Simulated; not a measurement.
Inside the gap of an insulator the Bloch states are evanescent, with a wavenumber k + iκ along the transport direction.

Consider the following.

```yaml
crystal:
  lattice:
    - [3.49664, 0.00000, 0.00000]
    - [0.00000, 13.70201, 0.00000]
    - [1.74832, 0.00000, 3.02818]
  atoms:
    - { symbol: Te, position: [0.33333, 0.38262, 0.33333] }
    - { symbol: Te, position: [0.66667, 0.61738, 0.66667] }
    - { symbol: Te, position: [0.66667, 0.88262, 0.66667] }
    - { symbol: Te, position: [0.33333, 0.11738, 0.33333] }
    - { symbol: Mo, position: [0.33333, 0.75000, 0.33333] }
    - { symbol: Mo, position: [0.66667, 0.25000, 0.66667] }
```

Space group of this cell: P6_3/mmc. The cell was relaxed by PBE-D3(BJ); by r2SCAN its mean pressure is 3.1 GPa.

Transport runs along the normal of the first two printed cell vectors, the (100) plane of the conventional cell.

The gap is the functional's own. No spin-orbit coupling. Mid-gap values are interpolated on the energy grid.

Problem. Estimate the band gap and the smallest decay constant κ at mid-gap that r2SCAN returns for this system.

Solution. Gap 0.70 eV on a 10×4×10 mesh; κ = 0.169 1/Å, interpolated between 0.166 1/Å at 0.325 eV above the valence top (slowest at the zone centre) and 0.172 1/Å at 0.375 eV (slowest at (0.200, 0.000) of the in-plane reciprocal vectors, almost level with the zone centre). At the zone centre, at the nearest computed energy, the slowest state has κ = 0.17 1/Å.
